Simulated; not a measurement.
Defect migration in zinc-blende GaP: interstitial Li, charge state +1. Level of theory: PBE, PAW (plane waves to 420 eV).

Cell of 64 host sites held at the relaxed PBE lattice; one k-point at (0.250, 0.250, 0.250); Fermi-Dirac width 0.01 eV, spin-restricted; finite-size errors left in. No zero-point or tunnelling terms. The charge state is imposed; whether it is stable for some Fermi level was not computed. Sites that were not tried may lie lower.

Barriers: single points on a 2×2×2 k-point mesh shifted by half a step at the bands' geometries.

The step: a direct jump of one Li atom; the atom moves 2.39 Å along (0.25, 0.25, -0.25) of the unit cell; the moving atom starts with neighbours 3 Ga at 2.80, 3 Ga at 2.82; 3 P at 2.41, P at 2.45 Å and ends with 3 Ga at 2.52, Ga at 2.53; 6 P at 2.74 Å.

Question: Give the migration barrier of this step at the level PBE, PAW.

Answer: 0.58 eV forward and 0.36 eV backward. At the saddle the moving atom has neighbours 2 Ga at 2.45, Ga at 2.45; 2 P at 2.34, P at 2.34 Å. The check of the saddle point's order was inconclusive, and it lies on a symmetry element of the cell, where a band can be held.
